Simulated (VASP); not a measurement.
# Ge: transverse stress against strain

Ge (diamond, Fd-3m, 23.747 Å³/atom at rest, cube axes along x, y and z) under a strain ε along a cube axis (axis z), the other axes held. PBE in VASP (plane waves, PAW), 480 eV, 10×10×10 Γ-centred mesh, Methfessel-Paxton smearing 0.10 eV; ions are relaxed within the symmetry of each cell. Stress is positive for a compressed cell.

Here s stands for strain and y for stress xx.

```
strain (%)  stress xx (GPa)
----------  ---------------
-1.50                  0.83
-1.00                  0.62
-0.50                  0.41
0.00                   0.22
0.50                   0.03
1.00                  -0.14
1.50                  -0.32
3.00                      ?
```

Fit y against s with a straight line, and predict the withheld value at s = 3.00.

Means: s 0, y 0.236. About the means, the sum of products is -2.6750 and the sum of squares of s is 7.0000; the slope is their ratio. Least squares gives y = 0.236 - 0.3821·s. Residuals (row less fit): 0.021, 0.002, -0.017, -0.016, -0.015, 0.006, 0.017; standard error 0.018 (degrees of freedom: 5). The slope gives the elastic constant C12 = 38 ± 0.7 GPa. At the withheld row, y = 0.236 - 0.3821 × 3.0 = -0.910 GPa. The calculation gives -0.77 GPa, 0.140 GPa above the prediction (8.8 % of the range of y in the table). The row lies outside the fitted rows, so this is an extrapolation. From the scatter of the fitted rows alone, a prediction at this place has a standard error of 0.027 GPa, so the miss is 5.2 times that.

One order more, fitted to all 13 runs of the series, follows each within 0.01, so the miss is the next term of a smooth law. This level leaves no gap over 0.05 eV at strain -0.50, 0.00, 0.50, 1.00, 1.50, 3.00, where the mesh may be coarse. Rows are the converged runs of the series near zero and its far end; series whose fitted rows scatter by over a few per cent of the range, as at a crossing or softening among them, aren't shown in this form. Most that stay on the fit to the last digits aren't either.
